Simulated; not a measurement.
System: Al-vacancy pair (Al on one host Zr site, one O site vacant) in monoclinic ZrO2 (charge state +1). Computed with PBE, PAW (plane waves to 420 eV).

Cell of 96 host sites held at the relaxed PBE lattice; the Γ point alone; Fermi-Dirac width 0.01 eV, spin-restricted; finite-size errors left in. Static, classical nuclei. The charge state is imposed; whether it is stable for some Fermi level was not computed. Forms of the defect that were not tried may lie lower.

Barriers: single points on a 2×2×2 k-point mesh shifted by half a step at the bands' geometries.

The step: one O atom jumps into the vacancy from a nearby O site (Al-vacancy distance between ideal sites 2.06 → 3.84 Å); the atom moves 2.61 Å along (0.03, -0.10, -0.47) of the unit cell; the moving atom starts with neighbours O at 2.59, O at 2.63; Zr at 2.07, Zr at 2.08, Zr at 2.22 Å and ends with Al at 1.98; Zr at 2.11, Zr at 2.19 Å.

Q: Estimate the migration barrier of this step that PBE, PAW returns for this input.

A: 1.25 eV forward and 0.51 eV backward. At the saddle the moving atom has neighbours O at 2.52, O at 2.54; Zr at 2.03, Zr at 2.24, Zr at 2.57 Å. The saddle point's order was not checked.
